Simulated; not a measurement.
Input:

End structure of the (101) surface of tetragonal WSi2 in its 1x1 cell (cut with top plane Si, bottom plane Si), outermost plane spacing 0.99 Å in the ideal cut (one of several cuts of this face), with 2 Si a cell over the bulk's ratio:

```yaml
crystal:
  lattice:
    - [3.22917, 0.00000, 0.00000]
    - [1.61458, 4.25229, 0.00000]
    - [0.00000, 0.00000, 26.00000]
  atoms:
    - { symbol: Si, position: [0.68238, 0.63505, 0.30173] }
    - { symbol: Si, position: [0.43172, 0.13660, 0.34452] }
    - { symbol: W, position: [0.15111, 0.69776, 0.38782] }
    - { symbol: Si, position: [0.86412, 0.27179, 0.42189] }
    - { symbol: Si, position: [0.57447, 0.85104, 0.46156] }
    - { symbol: W, position: [0.28833, 0.42333, 0.50000] }
    - { symbol: Si, position: [0.00221, 0.99562, 0.53844] }
    - { symbol: Si, position: [0.71257, 0.57484, 0.57811] }
    - { symbol: W, position: [0.42557, 0.14887, 0.61218] }
    - { symbol: Si, position: [0.14497, 0.71003, 0.65548] }
    - { symbol: Si, position: [0.89430, 0.21159, 0.69827] }
```

Model: 11-atom slab, Si8W3, 10.0 Å thick at the start (thin: gaps and levels are the slab's own), 12x9x1 mesh, Fermi-Dirac 0.1 eV, dipole correction, single point; on the structure that PBE left under its start's symmetry; no spin, no spin-orbit, no U.

**Question.** Estimate the work function of the top face that r2SCAN, at the PBE geometry returns for this input.

**Answer.** 5.75 eV
